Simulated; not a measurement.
Consider a (001) superlattice of 6 layers of BaO and 6 of CdSe (both in the rock salt type), in-plane lattice that of CdSe; the cell holds Ba6O6Cd6Se6 (CdSe held in this type, which need not be the stable form).

The numbers are results of PBE (plane waves to 420 eV, PAW), not measurements. Scalar-relativistic, without spin–orbit coupling; PBE gaps are too small against experiment. Its k-point mesh 8×8×1, Fermi–Dirac width 0.01 eV.

Problem. Predict its period and gap.

Solution. 
```
Property                                                                                              Value
----------------------------------------------------------------------  -----------------------------------
period                                                                                              33.88 Å
in-plane lattice vector                                                                             4.056 Å
strain of bulk BaO held on this lattice, in plane and along the normal                +2.91 %, then -2.12 %
PBE gap of the superlattice over the mesh and listed points off it      closed, bands overlapping by 0.2 eV
```
